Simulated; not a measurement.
## A computed series for La2O3: response to strain

The parent structure is La$_{2}$O$_{3}$ (space group P-3m1, No. 164).

```
La2O3
1.0
    3.90611     0.00000     0.00000
   -1.95305     3.38279     0.00000
    0.00000     0.00000     6.03995
La O
2 3
Direct
  0.33333   0.66667   0.24536
  0.66667   0.33333   0.75464
  0.00000   0.00000   0.00000
  0.33333   0.66667   0.64601
  0.66667   0.33333   0.35399
```

Cartesian axes are those of the cell as printed.

Strains are applied to the cell and any free atomic positions relax; under biaxial strain the out-of-plane vector relaxes too.

Levels (PAW): PBEsol (420 eV, without spin-orbit coupling); r2SCAN (500 eV, no spin-orbit coupling); HSE06 (420 eV, scalar-relativistic without spin-orbit coupling).

Band gaps by level, all at the geometries relaxed with PBEsol:

| case | PBEsol | r2SCAN | HSE06 |
|---|---|---|---|
| base | 3.77 eV | 4.23 eV | 5.30 eV |
| biaxial strain −3.39 %, plane normal [001], relaxed out of plane | 3.59 eV | 4.13 eV | 5.22 eV |
| uniaxial strain ε_zz = +2.17 % | 3.78 eV | 4.26 eV | 5.32 eV |
| uniaxial strain ε_zz = +4.61 % | 3.78 eV | 4.28 eV | 5.34 eV |

Single points use the geometry relaxed with PBEsol. The hybrid gap comes from the SCF mesh plus the semilocal run's edge points and a few special points and is an upper bound. No phonon test of stability was made.
